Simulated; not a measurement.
The reference is GaN (space group Pnma, No. 62).

```
GaN
1.0
    6.06454     0.00000     0.00000
    0.00000     3.29546     0.00000
    0.00000     0.00000     5.40893
Ga N
4 4
Cartesian
  4.05040   2.47159   4.88022
  5.04642   0.82386   2.17575
  2.01415   0.82386   0.52872
  1.01813   2.47159   3.23318
  1.99123   2.47159   4.86651
  1.04104   0.82386   2.16204
  4.07331   0.82386   0.54243
  5.02350   2.47159   3.24689
```

Computed with PBE, PAW, 420 eV (without spin-orbit coupling).

For the base:

The band gap is 1.61 eV. The electron mass is 0.16, 0.20, 0.20 mₑ.

It is then changed as follows: a hydrostatic pressure of 1.5 GPa.

### Question
What happens to the band gap, electron mass and enthalpy?

### Answer
The band gap increases by 0.06 eV (1.61 eV → 1.67 eV); the electron mass (principal values) goes from 0.16, 0.20, 0.20 mₑ to 0.17, 0.20, 0.21 mₑ; the enthalpy H = E + PV relative to the base's energy comes out as +0.13 eV/atom.

Effective masses come from finite differences of ±0.01 Å⁻¹. One number stands for values within 4 % of each other. Relaxations can't break the symmetry they start with, and stability was not tested. GaN in this structure type is a model phase that may not exist. This is not the ambient-pressure structure of GaN.
